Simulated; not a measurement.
```xyz
8
Lattice="10.6609 0.0000 -0.4222 0.0000 3.6812 0.0000 -0.1725 0.0000 4.3557" Properties=species:S:1:pos:R:3 pbc="T T T"
Ge     6.5658     2.7609     2.4152
Ge     9.3002     0.9203     0.2567
Ge     3.9227     0.9203     1.5184
Ge     1.1882     2.7609     3.6769
S      3.5598     2.7609     4.2552
S      1.5199     0.9203     2.0633
S      6.9287     0.9203    -0.3216
S      8.9686     2.7609     1.8703
```

No spin polarisation.

Level of theory: PBE-D3(BJ) (plane waves to 420 eV, PAW, without spin-orbit coupling). k-mesh 3×9×8 (Γ-centred); smearing 0.05 eV (Fermi–Dirac).

Question: What is the computed space group?

Answer: P2_1/m (No. 11).

Question: Estimate the pressure (mean of the normal stresses, compression positive).

Answer: 0.45 GPa.

The cells carry an imposed strain or load. Stability against distortions was not tested. The cell was made from GeS in the GeS type structure (space group Pnma, No. 62; layered, stacked along the Cartesian x axis) by this change: tensor shear ε_xz = −3.96 %. The D3 term's C6 switches between coordination references near this geometry, which can add small steps to energies.

The program is a code for electronic structure.
